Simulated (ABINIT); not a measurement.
# ABINIT run on LiBr (Fm-3m, 2 atoms in the cell): self-consistent single point

Method: PBEsol, norm-conserving pseudopotentials (PseudoDojo nc-sr-04 PBEsol standard) (plane waves; ABINIT).

The input file:

```
# LiBr, PseudoDojo nc-sr-04 PBEsol standard
pp_dirpath "./"
pseudos "Li.upf, Br.upf"
acell 3*1.0 Angstrom
rprim
        -0.0000000000    2.7523670000    2.7523670000
         2.7523670000    0.0000000000    2.7523670000
         2.7523670000    2.7523670000   -0.0000000000
natom 2
ntypat 2
znucl 3 35
typat 1 2
xcart
         0.0000000000    0.0000000000    0.0000000000
         2.7523670000    2.7523670000    2.7523670000
      Angstrom
ecut 74 Ry
occopt 3
tsmear 0.00036749
nband 10
kptopt 1
ngkpt 10 10 10
nshiftk 1
shiftk 0 0 0
nstep 50
tolvrs 1.0e-12
prtwf 0
prtden 0
```

Output (repeated stretches shortened):

```
 Symmetries : space group Fm -3 m (#225); Bravais cF (face-center cubic)

 -outvars: echo values of preprocessed input variables --------
            acell      1.8897261329E+00  1.8897261329E+00  1.8897261329E+00 Bohr
             ecut      3.70000000E+01 Hartree
              ixc     -116133
         kptrlatt       10    0    0      0   10    0      0    0   10
          kptrlen      7.35563565E+01
            natom           2
            nband          10
            ngfft          45      45      45
             nkpt          47
            nstep          50
             nsym          48
           ntypat           2
           occopt           3
            rprim     -0.0000000000E+00  2.7523670000E+00  2.7523670000E+00
                       2.7523670000E+00  0.0000000000E+00  2.7523670000E+00
                       2.7523670000E+00  2.7523670000E+00 -0.0000000000E+00
          spgroup         225
           tolvrs      1.00000000E-12
           tsmear      3.67490000E-04 Hartree
            typat      1  2
             xred      0.0000000000E+00  0.0000000000E+00  0.0000000000E+00
                       5.0000000000E-01  5.0000000000E-01  5.0000000000E-01
            znucl        3.00000   35.00000

== DATASET  1 ==================================================================

 Real(R)+Recip(G) space primitive vectors, cartesian coordinates (Bohr,Bohr^-1):
 R(1)=  0.0000000  5.2012198  5.2012198  G(1)= -0.0961313  0.0961313  0.0961313
 R(2)=  5.2012198  0.0000000  5.2012198  G(2)=  0.0961313 -0.0961313  0.0961313
 R(3)=  5.2012198  5.2012198  0.0000000  G(3)=  0.0961313  0.0961313 -0.0961313
 Unit cell volume ucvol=  2.8141395E+02 bohr^3
 Angles (23,13,12)=  6.00000000E+01  6.00000000E+01  6.00000000E+01 degrees

 getcut: wavevector=  0.0000  0.0000  0.0000  ngfft=  45  45  45
         ecut(hartree)=     37.000   => boxcut(ratio)=   2.18457

12 -116133 1 -1 1944                          pspcod,pspxc,lmax,lloc,mmax
     nproj     2     2     0

12 -116133 2 -1 1098                          pspcod,pspxc,lmax,lloc,mmax
     nproj     2     2     2

   1.35579246E+02                                ecore*ucvol(ha*bohr**3)

_setup2: Arith. and geom. avg. npw (full set) are    3025.803    3025.789

--- !BeginCycle
solver: {iscf: 7, nstep: 50, nline: 4, wfoptalg: 0, }
tolerances: {tolvrs: 1.00E-12, }
...

     iter   Etot(hartree)      deltaE(h)  residm     vres2
 ETOT  1  -22.972989119792    -2.297E+01 3.663E-02 1.709E+01
 ETOT  2  -22.984379718564    -1.139E-02 1.811E-03 8.020E-01
 ETOT  3  -22.984434167898    -5.445E-05 1.482E-04 3.717E-02
 ETOT  4  -22.984434912245    -7.443E-07 1.211E-04 2.146E-03
 ETOT  5  -22.984434961812    -4.957E-08 1.663E-05 2.425E-05
 ETOT  6  -22.984434962479    -6.678E-10 3.655E-05 7.420E-07
 ETOT  7  -22.984434962504    -2.486E-11 9.807E-06 2.452E-08
 ETOT  8  -22.984434962505    -7.532E-13 2.500E-05 1.044E-10
 ETOT  9  -22.984434962505     3.837E-13 5.981E-06 3.128E-13

 At SCF step    9       vres2   =  3.13E-13 < tolvrs=  1.00E-12 =>converged.

 Cartesian components of stress tensor (hartree/bohr^3)
  sigma(1 1)=  4.59285022E-05  sigma(3 2)=  0.00000000E+00
  sigma(2 2)=  4.59285022E-05  sigma(3 1)=  0.00000000E+00
  sigma(3 3)=  4.59285022E-05  sigma(2 1)=  0.00000000E+00

 ----iterations are completed or convergence reached----

 reduced coordinates (array xred) for    2 atoms
       0.000000000000      0.000000000000      0.000000000000
       0.500000000000      0.500000000000      0.500000000000
 cartesian forces (eV/Angstrom) at end:
    1     -0.00000000000000    -0.00000000000000    -0.00000000000000
    2     -0.00000000000000    -0.00000000000000    -0.00000000000000
 frms,max,avg= 0.0000000E+00 0.0000000E+00   0.000E+00  0.000E+00  0.000E+00 e/A
 length scales=  1.889726132886  1.889726132886  1.889726132886 bohr
              =  1.000000000000  1.000000000000  1.000000000000 angstroms
 Fermi (or HOMO) energy (hartree) =   0.14209   Average Vxc (hartree)=  -0.31922
 Eigenvalues (hartree) for nkpt=  47  k points:
 kpt#   1, nband= 10, wtk=  0.00100, kpt=  0.0000  0.0000  0.0000 (reduced coord)
  -1.58342   -0.47215    0.02227    0.02227    0.02227    0.19709    0.40468    0.40468
   0.40468    0.46986
      occupation numbers for kpt#   1
   2.00000    2.00000    2.00000    2.00000    2.00000    0.00000    0.00000    0.00000
   0.00000    0.00000
 prteigrs : prtvol=0 or 1, do not print more k-points.

--- !EnergyTerms
comment             : Components of total free energy in Hartree
kinetic             :  9.55682604576768E+00
hartree             :  3.25321903777720E+00
xc                  : -6.80682138229249E+00
Ewald energy        : -1.49816192460343E+01
psp_core            :  4.81778689086453E-01
local_psp           : -1.22254611070992E+01
non_local_psp       : -2.26235699970993E+00
internal            : -2.29844349625046E+01
'-kT*entropy'       :  1.56797727059303E-16
total_energy        : -2.29844349625046E+01
total_energy_eV     : -6.25438282569918E+02
band_energy         : -4.23606165303565E+00
...

-Cartesian components of stress tensor (GPa)         [Pressure= -1.3513E+00 GPa]
- sigma(1 1)=  1.35126296E+00  sigma(3 2)=  0.00000000E+00
- sigma(2 2)=  1.35126296E+00  sigma(3 1)=  0.00000000E+00
- sigma(3 3)=  1.35126296E+00  sigma(2 1)=  0.00000000E+00

 Calculation completed.
```

The run converged in 9 iterations.

The starting cell comes from a database of computed structures (which also holds hypothetical and non-ambient phases and stackings), without a prior relaxation at this level. Its lattice was rescaled by a random factor within 2.5 % of one.

Cost on one core of a shared machine: roughly 90 s.
